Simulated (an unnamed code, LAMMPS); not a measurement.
Crystalline Al, 864 atoms, one frame of classical dynamics at 850 K, cell scaled from the potential's lattice parameter to the PBE one and held. Cell 24.25 × 24.25 × 24.25 Å, Al864, 864 atoms. Prepared with Mendelev's EAM (Al_mm.eam.fs) in LAMMPS: 30 ps at 850 K at fixed volume, last frame. The 60 atoms nearest one atom, with forces from PBE, support functions at accuracy medium on the grid of 420 eV (unnamed code) on the whole cell:

| x (Å) | y | z | Fx (eV/Å) | Fy | Fz |
|---|---|---|---|---|---|
| 0.000 | 0.000 | 0.000 | 0.02 | -1.10 | 0.16 |
| -0.298 | 1.882 | -1.839 | 0.37 | 0.07 | -0.19 |
| -2.081 | 1.627 | 0.340 | -0.68 | 0.79 | -0.47 |
| 0.091 | 1.680 | 2.140 | -0.21 | -0.05 | -0.05 |
| 2.165 | 1.609 | 0.498 | -1.78 | 1.04 | -0.60 |
| 2.039 | -0.302 | -1.992 | -2.09 | -0.17 | 0.50 |
| 1.792 | -2.224 | 0.296 | 0.56 | 0.31 | -0.30 |
| -0.256 | -2.343 | -1.703 | -0.28 | 0.42 | -0.30 |
| -2.145 | -0.139 | -2.032 | -0.52 | -0.46 | 0.93 |
| -2.180 | -0.328 | 2.066 | 0.67 | -0.02 | 0.30 |
| 2.161 | -0.354 | 2.146 | -0.31 | -0.31 | 1.09 |
| -2.163 | -2.182 | 0.227 | -0.02 | -0.47 | -0.46 |
| -0.161 | -2.557 | 2.496 | 1.00 | 1.69 | -0.44 |
| 3.718 | -0.188 | 0.089 | 1.96 | -1.40 | -0.21 |
| -0.257 | 3.722 | 0.336 | 0.33 | -0.17 | -0.77 |
| -0.280 | -0.216 | -3.746 | 0.64 | 0.15 | -0.88 |
| 0.178 | -0.281 | 3.903 | -0.29 | -0.40 | 0.73 |
| 0.107 | -4.137 | 0.387 | -1.63 | -0.74 | -0.48 |
| -4.294 | -0.352 | 0.409 | 0.65 | 0.91 | -1.14 |
| 3.506 | 1.651 | -1.933 | 1.37 | 1.10 | 0.02 |
| 1.812 | 3.801 | -1.788 | -0.26 | -0.17 | -0.41 |
| 1.654 | -2.167 | -3.783 | -0.01 | -0.49 | -0.53 |
| 3.717 | -2.329 | -1.727 | 0.73 | 0.25 | 0.78 |
| -2.000 | 1.599 | 3.991 | 0.30 | 1.03 | 0.12 |
| -4.282 | 1.401 | -1.782 | -0.18 | 0.96 | -0.04 |
| 2.189 | 3.750 | 2.196 | -0.06 | 0.02 | -0.58 |
| 1.666 | -4.196 | -1.817 | 0.41 | -0.45 | -0.18 |
| -2.262 | 3.894 | -2.006 | 0.18 | -0.39 | -0.25 |
| -2.298 | -2.304 | -3.819 | 0.72 | -0.23 | 0.38 |
| 2.149 | 1.813 | -4.190 | -1.10 | -0.39 | 0.26 |
| 3.828 | 3.374 | 0.000 | 0.68 | 1.49 | 0.53 |
| 4.269 | 1.574 | 2.311 | -1.43 | -0.12 | 0.28 |
| 1.918 | -4.134 | 2.309 | -0.52 | -0.54 | -1.25 |
| -2.118 | -2.200 | 4.122 | -0.24 | 0.12 | 0.94 |
| -1.927 | -4.159 | 2.388 | -1.33 | -1.38 | -0.61 |
| 2.279 | 1.932 | 4.231 | -0.68 | -1.23 | -0.28 |
| -2.486 | 1.863 | -4.163 | 0.56 | -0.65 | 1.06 |
| -4.233 | 1.976 | 2.276 | 0.75 | -0.35 | -0.90 |
| -2.064 | 4.251 | 2.330 | -1.37 | -1.33 | -0.39 |
| -2.306 | -4.419 | -1.769 | 0.43 | 0.05 | -0.33 |
| 3.975 | -2.454 | 2.493 | 0.38 | 0.75 | -0.58 |
| -0.137 | 3.609 | -3.875 | 0.04 | 0.47 | -0.10 |
| 1.892 | -2.539 | 4.262 | -0.72 | 2.55 | 0.69 |
| 0.113 | 3.666 | 3.841 | -0.88 | -0.29 | 1.18 |
| -4.320 | -2.320 | 2.041 | 1.20 | -0.78 | 1.03 |
| 3.966 | -0.340 | -3.664 | 0.56 | -0.38 | -1.01 |
| -4.326 | -2.695 | -2.025 | 0.37 | 1.02 | 0.53 |
| -3.959 | 3.816 | -0.073 | -0.71 | -0.08 | 0.74 |
| -3.861 | -0.170 | 4.125 | -0.90 | -0.64 | 0.43 |
| -4.171 | -0.402 | -3.911 | -0.46 | 1.23 | 0.56 |
| -0.398 | -4.402 | -3.834 | 0.57 | -0.07 | 0.16 |
| 4.085 | -0.261 | 4.406 | -0.98 | -0.16 | -0.66 |
| 0.027 | 5.663 | 2.059 | 0.80 | 1.24 | -0.25 |
| -0.217 | 5.717 | -1.903 | 0.69 | 0.20 | -0.24 |
| 2.054 | 5.678 | 0.107 | -0.32 | 0.58 | 0.24 |
| -0.071 | 1.463 | 5.937 | 0.28 | 0.81 | 0.48 |
| 5.887 | 1.630 | 0.365 | 1.06 | 0.17 | -0.78 |
| 4.257 | -4.403 | 0.126 | -1.44 | 0.89 | 0.72 |
| -4.287 | -4.379 | 0.085 | -0.03 | 0.28 | 0.29 |
| -0.137 | 1.727 | -5.926 | 0.03 | -0.90 | 0.27 |
